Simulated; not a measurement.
System: spinel ZnAl₂O₄. Method: rVV10 (plane waves, PAW).

Settings: plane-wave cutoff 520 eV, 8×8×8 k mesh, Fermi–Dirac smearing 0.01 eV, scalar-relativistic PAW data made under PBE.

Shape and atoms are relaxed at each volume.

The direct gap at Γ against volume; x = 100 ln(V/9.801 Å³). One gap is withheld.

```csv
V (Å³/atom),x,gap (eV)
9.409,-4.08,4.033
9.605,-2.02,3.876
9.801,0.00,3.723
9.997,1.98,3.574
10.193,3.92,?
```

Task: Fit a straight line to the rows shown, give the volume deformation potential and predict the withheld gap.

Result: Means of the 4 rows: x̄ = -1.030, ȳ = 3.8015 eV. Σ(x − x̄)(y − ȳ) = -1.5455 and Σ(x − x̄)² = 20.404, so the slope is -0.0757 eV per unit of x, and dE_g/d ln V = -7.6 eV. At x = 3.92: 3.8015 + (-0.0757) × (3.92 − (-1.030)) = 3.427 eV. The run gives 3.430 eV, 0.003 eV above the line.

Note: the bulk modulus comes from volumes at which shape and atoms were relaxed.
